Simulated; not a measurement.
Starting structure for CH3 on the (100) surface of germanium (p(2x2) alternately buckled dimers; a constructed slab, bottom: dihydride, held), one in a cell of 66 Å², started at the site 'bridge Ge-Ge (span 2.4 Å)'.

```
CELL_PARAMETERS angstrom
      8.14587     0.00000     0.00000
      0.00000     8.14587     0.00000
      0.00000     0.00000    30.50000
ATOMIC_POSITIONS crystal
  Ge 0.25000 0.00000 0.34812
  Ge 0.75000 0.00000 0.34812
  Ge 0.25000 0.50000 0.34812
  Ge 0.75000 0.50000 0.34812
  Ge 0.25000 0.25000 0.39534
  Ge 0.75000 0.25000 0.39534
  Ge 0.25000 0.75000 0.39534
  Ge 0.75000 0.75000 0.39534
  Ge 0.99798 0.25025 0.44210
  Ge 0.50202 0.24975 0.44210
  Ge 0.99798 0.74975 0.44210
  Ge 0.50202 0.75025 0.44210
  Ge 0.99146 0.00000 0.48903
  Ge 0.50156 0.00000 0.48925
  Ge 0.99844 0.50000 0.48925
  Ge 0.50854 0.50000 0.48903
  Ge 0.24535 0.00000 0.53298
  Ge 0.74599 0.00000 0.53930
  Ge 0.25465 0.50000 0.53298
  Ge 0.75401 0.50000 0.53930
  Ge 0.25000 0.25000 0.57925
  Ge 0.75000 0.25000 0.58772
  Ge 0.25000 0.75000 0.57925
  Ge 0.75000 0.75000 0.58772
  Ge 0.01083 0.23375 0.63209
  Ge 0.48917 0.26625 0.63209
  Ge 0.01083 0.76625 0.63209
  Ge 0.48917 0.73375 0.63209
  Ge 0.07854 0.00000 0.68573
  Ge 0.37519 0.00000 0.65713
  Ge 0.12481 0.50000 0.65713
  Ge 0.42146 0.50000 0.68573
  H  0.39806 0.00000 0.31517
  H  0.10194 0.00000 0.31517
  H  0.89806 0.00000 0.31517
  H  0.60194 0.00000 0.31517
  H  0.39806 0.50000 0.31517
  H  0.10194 0.50000 0.31517
  H  0.89806 0.50000 0.31517
  H  0.60194 0.50000 0.31517
  C  0.22687 0.00000 0.73753
  H  0.35331 0.00000 0.74966
  H  0.16364 0.10950 0.74966
  H  0.16364 0.89050 0.74966
```

Calculation: PBE (plane waves to 420 eV, PAW).

Slab: 44 atoms, 11.3 Å thick at the start with caps and adatoms under the adsorbate (thin: gaps and levels are the slab's own); k 3x3x1, smearing 0.01 eV, dipole-corrected; 24 atoms held, the rest relaxed; start symmetry kept, larger cells not searched; spin-polarised, no spin-orbit, no U, no dispersion correction. Held atoms (counted from 1): 1, 2, 3, 4, 5, 6, 7, 8, 9, 10, 11, 12, 13, 14, 15, 16, 33, 34, 35, 36, 37, 38, 39, 40.

Question: Which atoms move most when this structure relaxes, how far, and what energy is gained?

Answer: the energy falls by 1.77 eV. The run ends with a moment of 0.0 μB a cell, a value that depends on the mesh. At the end it is bonded to Ge. In PBE this state lies 0.05 eV over the lowest of the starts that converged ('top Ge #2'). Moves over a fifth of the largest (Å, atoms counted from 1):

| atom | Δx | Δy | Δz |
|---|---|---|---|
| H42 | -1.81 | 0.00 | 0.21 |
| H43 | -1.74 | 0.00 | -0.27 |
| H44 | -1.74 | 0.00 | -0.27 |
| C41 | -1.65 | 0.00 | -0.08 |
| Ge29 | 0.17 | 0.00 | -0.41 |

Path of the relaxation:

```
step  E − E_final (eV)  largest force component (eV/Å)
----  ----------------  ------------------------------
1                1.768                           2.099
3                0.716                           1.444
5                0.340                           0.605
7                0.167                           0.296
9                0.066                           0.145
11               0.016                           0.185
13               0.004                           0.162
15               0.000                           0.025
```
